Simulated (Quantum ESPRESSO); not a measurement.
```yaml
crystal:
  lattice:
    - [6.68825, 0.00000, 0.00000]
    - [0.00000, 6.94006, 0.00000]
    - [0.00000, 0.00000, 4.38760]
  atoms:
    - { symbol: Ca, position: [0.00000, 0.00000, 0.03419] }
    - { symbol: Ca, position: [0.50000, 0.50000, 0.50000] }
    - { symbol: Br, position: [0.27545, 0.32747, 0.00000] }
    - { symbol: Br, position: [0.72455, 0.67253, 0.00000] }
    - { symbol: Br, position: [0.77545, 0.17253, 0.50000] }
    - { symbol: Br, position: [0.22455, 0.82747, 0.50000] }
```

Method of the run: LDA (PZ), GBRV 1.5 ultrasoft (LDA) pseudopotentials (plane waves; Quantum ESPRESSO).

The set-up and first iterations of a Quantum ESPRESSO log for CaBr2 (P2, 6 atoms in the cell):

```
     Message from routine setup:
     using ibrav=0 with symmetry is DISCOURAGED, use correct ibrav instead
     G-vector sticks info
     --------------------
     sticks:   dense  smooth     PW     G-vecs:    dense   smooth      PW
     Sum        2639    2115    607                65595    47039    7147

     bravais-lattice index     =            0
     lattice parameter (alat)  =      12.6390  a.u.
     unit-cell volume          =    1374.3546 (a.u.)^3
     number of atoms/cell      =            6
     number of atomic types    =            2
     number of electrons       =        48.00
     number of Kohn-Sham states=           26
     kinetic-energy cutoff     =      40.0000  Ry
     charge density cutoff     =     200.0000  Ry
     scf convergence threshold =      1.0E-10
     mixing beta               =       0.7000
     number of iterations used =            8  plain     mixing
     energy convergence thresh.=      1.0E-04
     force convergence thresh. =      3.9E-05
   [... lines left out ...]

     atomic species   valence    mass     pseudopotential
     Ca               10.00    40.07800     Ca( 1.00)
     Br                7.00    79.90400     Br( 1.00)

      2 Sym. Ops. (no inversion) found

   Cartesian axes

     site n.     atom                  positions (alat units)
         1        Ca     tau(   1) = (   0.0000000   0.0000000   0.0224272  )
         2        Ca     tau(   2) = (   0.5000000   0.5188250   0.3280082  )
         3        Br     tau(   3) = (   0.2754500   0.3397993   0.0000000  )
         4        Br     tau(   4) = (   0.7245500   0.6978508   0.0000000  )
         5        Br     tau(   5) = (   0.7754500   0.1790258   0.3280082  )
         6        Br     tau(   6) = (   0.2245500   0.8586243   0.3280082  )

     number of k points=     8
                       cart. coord. in units 2pi/alat
        k(    1) = (   0.0000000   0.0000000   0.0000000), wk =   0.1666667
        k(    2) = (   0.0000000   0.0000000   0.5081173), wk =   0.3333333
        k(    3) = (   0.0000000  -0.4818580   0.0000000), wk =   0.1666667
   [... 5 lines left out ...]

     Dense  grid:    65595 G-vectors     FFT dimensions: (  60,  60,  40)

     Smooth grid:    47039 G-vectors     FFT dimensions: (  54,  54,  36)

     Initial potential from superposition of free atoms

     starting charge      47.9905, renormalised to      48.0000
     Self-consistent Calculation

     iteration #  1     ecut=    40.00 Ry     beta= 0.70

     Threshold (ethr) on eigenvalues was too large:
     Diagonalizing with lowered threshold

     total energy              =    -336.91805277 Ry
     estimated scf accuracy    <       0.07648129 Ry

     iteration #  2     ecut=    40.00 Ry     beta= 0.70

     total energy              =    -336.93510207 Ry
     estimated scf accuracy    <       0.01200759 Ry

     iteration #  3     ecut=    40.00 Ry     beta= 0.70

     total energy              =    -336.93741088 Ry
     estimated scf accuracy    <       0.00036913 Ry
```

**Question.** Will this run converge, and how will it end?

**Answer.** The relaxation ended unconverged. Each step's energy is self-consistent, but BFGS gave up after 39 scf cycles, its history already reset, with a gradient error of 6.4E-05 Ry/bohr, still above the very tight threshold of 3.9E-05. The energy criterion was met, which alone proves little on a flat energy surface, but the remaining forces are small too, so the last geometry is close to a stationary point for this fixed cell and symmetry. Still, "JOB DONE" doesn't mean that the relaxation converged. The log goes on:

```
   [... 5 blocks of this kind left out ...]

     iteration #  9     ecut=    40.00 Ry     beta= 0.70

     total energy              =    -336.93746734 Ry
     estimated scf accuracy    <          3.4E-10 Ry

     iteration # 10     ecut=    40.00 Ry     beta= 0.70
     End of self-consistent calculation

     highest occupied, lowest unoccupied level (ev):     1.6384    5.8455

!    total energy              =    -336.93746734 Ry
     estimated scf accuracy    <          9.6E-12 Ry

     convergence has been achieved in  10 iterations

     Forces acting on atoms (cartesian axes, Ry/au):

     atom    1 type  1   force =     0.00000000    0.00000000   -0.01713243
     atom    2 type  1   force =     0.00000000    0.00000000   -0.00043527
     atom    3 type  2   force =     0.00365740    0.00164543    0.00051848
     atom    4 type  2   force =    -0.00365740   -0.00164543    0.00051848
     atom    5 type  2   force =     0.00171386   -0.00016393    0.00826537
     atom    6 type  2   force =    -0.00171386    0.00016393    0.00826537

     Total force =     0.021656     Total SCF correction =     0.000009

     BFGS Geometry Optimization
     Energy error            =      4.7E-04 Ry
   [... lines left out ...]
     highest occupied, lowest unoccupied level (ev):     1.7247    5.8734
!    total energy              =    -336.94110656 Ry
     Total force =     0.000083     Total SCF correction =     0.000003
     Final energy             =    -336.9411065611 Ry
   [... lines left out ...]
Begin final coordinates

ATOMIC_POSITIONS (angstrom)
Ca               0.0000000000        0.0000000000        0.0249811875
Ca               3.3441225000        3.4700290000        2.2191450857
Br               1.9949985034        2.1557703118        0.0248280466
Br               4.6932465066        4.7842876882        0.0248280466
Br               5.3388517352        1.3140609383        2.2188074918
Br               1.3493932748        5.6259970617        2.2188074918
End final coordinates

   JOB DONE.
```

The starting cell comes from a database of computed structures (which also holds hypothetical and non-ambient phases and stackings), without a prior relaxation at this level. Its lattice was rescaled by up to half a per cent. For this run, on top of that: one atom moved by 0.15 angstrom.

The run was DFT, LDA (PZ), plane waves, GBRV 1.5 ultrasoft (LDA) pseudopotentials. Main settings of its input:

```
key                                                             value
-------------  ------------------------------------------------------
ecutwfc                                                         40 Ry
ecutrho                                                        200 Ry
occupations                                                     fixed
potentials     {Ca: ca_lda_v1.uspp.F.UPF, Br: br_lda_v1.4.uspp.F.UPF}
K_POINTS                                        automatic 2 2 3 0 0 0
forc_conv_thr                                         3.9e-05 Ry/bohr
nbnd                                                               26
conv_thr                                                     1e-10 Ry
```
